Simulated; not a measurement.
Start of a relaxation of BP-ML on ZnO-ML (BP-ML is planar boron phosphide; with O/Zn of the lower layer towards B/P of the upper; ZnO-ML and BP-ML a predicted or substrate-bound sheet, here free; layers strained to one cell):

```
CELL_PARAMETERS angstrom
      3.27111     0.00000     0.00000
     -1.63556     2.83287     0.00000
      0.00000     0.00000    21.35000
ATOMIC_POSITIONS crystal
  Zn 0.33333 0.66667 0.42155
  O  0.66667 0.33333 0.42155
  B  0.66667 0.33333 0.57845
  P  0.00000 0.00000 0.57845
```

These are PBE (plane waves to 420 eV, PAW) values and carry that method's errors. Scalar-relativistic, without spin–orbit coupling. Its k-point mesh 12×12×1, Fermi–Dirac width 0.01 eV. A dipole correction is on.

Without a dispersion term the force test is met over a range of spacings. Held fixed: the whole cell; free forces relaxed under 0.012 eV/Å.

Q: What does it relax into, and how much energy is released?

A: The energy falls by 0.032 eV, and the end has space group P3m1, which the start had and the run cannot lower; the largest move of an atom within the cell is 0.468 Å (O2).

```
CELL_PARAMETERS angstrom
      3.27111     0.00000     0.00000
     -1.63556     2.83287     0.00000
      0.00000     0.00000    21.35000
ATOMIC_POSITIONS crystal
  Zn 0.33333 0.66667 0.39975
  O  0.66667 0.33333 0.39962
  B  0.66667 0.33333 0.60030
  P  0.00000 0.00000 0.60033
```
